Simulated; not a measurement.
Input:

```yaml
crystal:
  lattice:
    - [-0.03940, 2.72079, 2.72079]
    - [2.72079, -0.03940, 2.72079]
    - [2.72079, 2.72079, -0.03940]
  atoms:
    - { symbol: Ga, position: [0.99901, 0.99901, 0.99901] }
    - { symbol: P, position: [0.25099, 0.25099, 0.25099] }
```

The numbers are results of r2SCAN with spin-orbit coupling, rigid bands (plane waves, PAW), not measurements. Condition of this run: biaxial stress in (111) of -2.8 GPa (compression positive) (the target of the relaxation). How the cell was made: cell and atoms relaxed with PBEsol, then loaded as said.

Question: Predict the conductivity mass of dilute holes at 300 K along a cubic axis (n e² τ/σ_xx).

Answer: 0.34 mₑ, alike for x, y and z. The mass is not isotropic, though: under this stress holes are much lighter along [111] than in the (111) plane.

Question: What conductivity effective mass do dilute electrons have at 300 K, again from σ_xx?

Answer: 0.24 mₑ, alike for x, y and z. Electrons are much heavier along [111] than in the (111) plane.

Question: And the band gap?

Answer: 1.65 eV at this level; semilocal functionals usually fall short of the measured gap.

Rigid bands, one relaxation time for all states, no polarons. Geometry: cell and atoms relaxed with PBEsol.
